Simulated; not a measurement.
Base system: InP in the zinc blende structure (space group F-43m, No. 216; a = 5.878 Å). Axes: x, y, z lie along the cube axes.

Level of theory: PBEsol (PAW; 420 eV plane waves; spin-orbit coupling left out).

Before the change:

The band gap is 0.57 eV.

The change: tensor shear ε_xy = +2.00 % (engineering shear γ = 0.0400), atoms relaxed at fixed cell.

Task: What does the calculation give for the stress after the change?

Result: The stress (xx, yy, zz, yz, xz, xy; compression positive) is (0.02, 0.02, -0.02, 0.00, 0.00, -1.73) GPa.

Task: How does this affect the band gap?

Result: The band gap drops by 0.16 eV to 0.41 eV.

The cells carry an imposed strain or load. No phonon test of stability was made.
